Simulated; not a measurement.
Input:

End structure of the (100) surface of LaB6 in its 1x1 cell (cut with top plane La, bottom plane La):

```xyz
15
Lattice="4.1551 0.0000 0.0000 0.0000 4.1551 0.0000 0.0000 0.0000 27.5000" Properties=species:S:1:pos:R:3 pbc="T T T"
La     0.0000     0.0000     9.8937
B      2.0775     2.0775    10.3455
B      0.8333     2.0775    11.6572
B      2.0775     0.8333    11.6572
B      2.0775     3.3218    11.6572
B      3.3218     2.0775    11.6572
B      2.0775     2.0775    12.9203
La     0.0000     0.0000    13.7500
B      2.0775     2.0775    14.5797
B      0.8333     2.0775    15.8428
B      2.0775     0.8333    15.8428
B      2.0775     3.3218    15.8428
B      3.3218     2.0775    15.8428
B      2.0775     2.0775    17.1545
La     0.0000     0.0000    17.6063
```

Slab: 15 atoms, B12La3, 8.3 Å thick at the start (thin: gaps and levels are the slab's own); k 8x8x1, smearing 0.1 eV, dipole-corrected; all atoms relaxed; held to the start's symmetry, so lower structures may exist; no spin, no spin-orbit, no U.

Q: What is the computed work function of the top face (PBE)?

A: 2.20 eV
